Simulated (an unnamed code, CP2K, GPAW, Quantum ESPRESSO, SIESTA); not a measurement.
## MgSiSb2 (I-42d, 8 atoms in the cell) computed with different codes at matched settings

Self-consistent single point.

```
MgSiSb2
1.0
   -3.22220     3.22220     5.97161
    3.22220    -3.22220     5.97161
    3.22220     3.22220    -5.97161
Mg Si Sb
2 2 4
Direct
  0.00000   0.00000   0.00000
  0.75000   0.25000   0.50000
  0.50000   0.50000   0.00000
  0.25000   0.75000   0.50000
  0.87500   0.40492   0.02992
  0.59508   0.62500   0.47008
  0.37500   0.84508   0.97008
  0.15492   0.12500   0.52992
```

Shared settings, as the unnamed code writes them: kpoints.mp_grid.grid = 3 3 3; scf.occupations.method = fixed. Potentials and cutoffs stand in the table.

```csv
code,model,pressure (GPa),largest force (eV/Å),gap on the mesh (eV),cutoff
CP2K,"LDA (Pade form), GPW, DZVP-MOLOPT-PBE-GTH basis, GTH-PBE potentials (POTENTIAL_UZH)",-0.30,0.093,0.713,grid 1000 Ry
unnamed code,"LDA (PW92), PAW files made with PBE",-2.87,0.098,0.658,30.9 Ry
GPAW,"LDA (Perdew-Wang 92), GPAW PAW datasets LDA (gpaw-data 1.0.1)",-2.99,0.108,0.660,850 eV
Quantum ESPRESSO,"LDA (PZ), GBRV 1.5 ultrasoft (LDA) pseudopotentials",-2.86,0.091,0.657,40 Ry
SIESTA,"LDA PW92, numerical atomic orbitals DZP, PseudoDojo LDA standard norm-conserving potentials (rewritten from UPF to PSML)",-2.67,0.217,0.624,grid 350 Ry
```

Gaps are read on the mesh.

On the unnamed code's run: spin-orbit coupling is off.

The spread over the programs that give each value: pressure within 2.69 GPa; largest force within 0.126 eV/Å; gap on the mesh within 0.089 eV.

CP2K and SIESTA use small atom-centred bases, whose incompleteness enters pressures, forces and empty levels differently from a plane-wave cutoff. The unnamed code's pressure is given at a fixed set of plane waves, as the other plane-wave codes print theirs. The same LDA comes in different parametrisations, which differ slightly. In the pressure, CP2K (by 2.57) lies more than 1 GPa from the median of the plane-wave programs. In the largest force, only SIESTA (by 0.119) lies more than 0.08 eV/Å from the median of the plane-wave programs.

The starting cell comes from a database of computed structures (which also holds hypothetical and non-ambient phases and stackings), without a prior relaxation at this level.

Keys are those of the unnamed code.
